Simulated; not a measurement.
A computed series for MoSi2: response to strain

Take MoSi$_{2}$ (space group I4/mmm, No. 139; a = 3.2022 Å, c = 7.8195 Å) as the base. Axes: x, y, z lie along a, b, c of the conventional cell.

Strains are applied to the cell and any free atomic positions relax; under biaxial strain the out-of-plane vector relaxes too; under stress the whole cell relaxes.

Level of theory: r2SCAN (PAW; 500 eV plane waves; without spin-orbit coupling), earlier PAW set.

Notes on the quantities. energy relative to the base: free energy F.

```tsv
change	energy relative to the base	shortest interatomic distance	space group
base	0 meV/atom	2.576 Å	I4/mmm (No. 139)
biaxial strain +2.18 %, plane normal [001], relaxed out of plane	+19 meV/atom	(withheld)	I4/mmm (No. 139)
isotropic strain −5.83 %	+0.344 eV/atom	2.452 Å	I4/mmm (No. 139)
uniaxial strain ε_yy = −1.24 %	(withheld)	(withheld)	Immm (No. 71)
uniaxial stress, 0.5 GPa compression along z	0.0 meV/atom	(withheld)	I4/mmm (No. 139)
uniaxial stress, 1 GPa compression along x	+0.1 meV/atom	2.577 Å	Immm (No. 71)
```

**Question.** Some entries are withheld; estimate them.

**Answer.** 
- biaxial strain +2.18 %, plane normal [001], relaxed out of plane, shortest interatomic distance: 2.553 Å
- uniaxial strain ε_yy = −1.24 %, energy relative to the base: +2.7 meV/atom
- uniaxial strain ε_yy = −1.24 %, shortest interatomic distance: 2.578 Å
- uniaxial stress, 0.5 GPa compression along z, shortest interatomic distance: 2.573 Å

The base has no gap; all final runs use a 14×14×14 k-mesh. Stability under load was not tested beyond the relaxation. The final runs are not spin-polarised.
